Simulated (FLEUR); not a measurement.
A self-consistent single point of NaH (Fm-3m, 2 atoms in the cell) with FLEUR.

Method of the run: PBE, all-electron FLAPW (FLEUR), scalar-relativistic valence run with FLEUR.

```
NaH
1.0
    0.00000     2.42780     2.42780
    2.42780     0.00000     2.42780
    2.42780     2.42780     0.00000
Na H
1 1
Direct
  0.00000   0.00000   0.00000
  0.50000   0.50000   0.50000
```

Reference input (self-consistent single point, DFT, PBE, all-electron FLAPW (FLEUR), scalar-relativistic valence): Kmax = 4.5 1/bohr; GmaxXC = 22.5 1/bohr; xcFunctional = pbe; jspins = 1; l_soc = F; mode = hist; fermiSmearingEnergy = 0.00036749 Htr; mesh (inpgen div1-3) = 4 4 4; inpgen gamma flag = true; Gmax = 22.5 1/bohr; numbands = 0; maxIterBroyd = 40. This run's input differs from it in these lines:

```diff
@@ -14,3 +14,3 @@
 &comp jspins=1 /
-&kpt div1=4 div2=4 div3=4 gamma=t /
+&kpt div1=21 div2=21 div3=21 /
 &end /
```

The program printed (abridged):

```
 Iteration:     1   Distance:       8.88399340 me/bohr^3
 Iteration:     2   Distance:       8.18215260 me/bohr^3
 Iteration:     3   Distance:       1.34229689 me/bohr^3
 Iteration:     4   Distance:       0.93476260 me/bohr^3
 Iteration:     5   Distance:       0.71660480 me/bohr^3
   [... 5 lines left out ...]
 Iteration:    11   Distance:       0.00070019 me/bohr^3
 Iteration:    12   Distance:       0.00004397 me/bohr^3
 Iteration:    13   Distance:       0.00001811 me/bohr^3
 Iteration:    14   Distance:       0.00000176 me/bohr^3
 Run finished successfully
 Stop message:
   Structural relaxation: Done

[file out, last iteration]
             iter=     15
[...]
          total density-effective poten   -2.4762048213E+02
          total charge density-energy d   -1.4738801094E+01
 Updated energy parameters for spin:           1
[...]
 fermi energy and band-weighting factors:
    0.458068

[...]
FERMIE:
          first approx. to ef    (T=0)  :  -0.031281 htr   (energy of the highest occ. eigenvalue)
          number of occ. states  (T=0)  :       1430
          first approx. to seigv (T=0)  :  -8.971274 htr
          sum of weights of occ. states :   5.000000
          sum of semicore charge        :   0.000000 e
FERHIS:  Fermi-Energy by histogram:
          bandgap                     :   0.139589 htr
   [... lines left out ...]
          charge neutrality (T=0)     :   0.000000    (zero if the highest occ. eigenvalue is "entirely" occupied)
 Direct bandgap for spin            1 :   0.16965586704564065       Htr
 ---->    free energy=                      -163.0324804638 htr
   [... lines left out ...]
      extrapolation for T->0
 ---->    total electron energy=            -163.0324804638 htr
 ***** TOTAL FORCES ON ATOMS *****
 TOTAL FORCE FOR ATOM TYPE=  1  X=  0.000   Y=  0.000   Z=  0.000
                       FX_TOT= 0.000000 FY_TOT= 0.000000 FZ_TOT= 0.000000
 TOTAL FORCE FOR ATOM TYPE=  2  X=  4.588   Y=  4.588   Z=  4.588
                       FX_TOT= 0.000000 FY_TOT= 0.000000 FZ_TOT= 0.000000
 Structural relaxation: Done
```

The run converged in 14 iterations. FLEUR gives forces in its relaxation mode, with a further iteration, so its stop message speaks of a relaxation. Against the reference run the free energy stays essentially unchanged (within 1 meV/atom) and the gap on the mesh goes from 3.740 to 3.798 eV. This rise comes from which k-points are sampled: the odd 21×21×21 mesh misses the zone-boundary points L and X, which the Γ-centred 4×4×4 mesh holds. A gap read off a mesh can miss the band edges and come out too large, so the denser mesh doesn't give the better gap here.

The starting cell has typed, rounded lattice constants, without a prior relaxation at this level. Its lattice was rescaled by up to half a per cent. Values depend on the basis (sphere radii, cutoffs, local orbitals), which need not be converged.

Cost on one core of a shared machine: roughly 4 min.
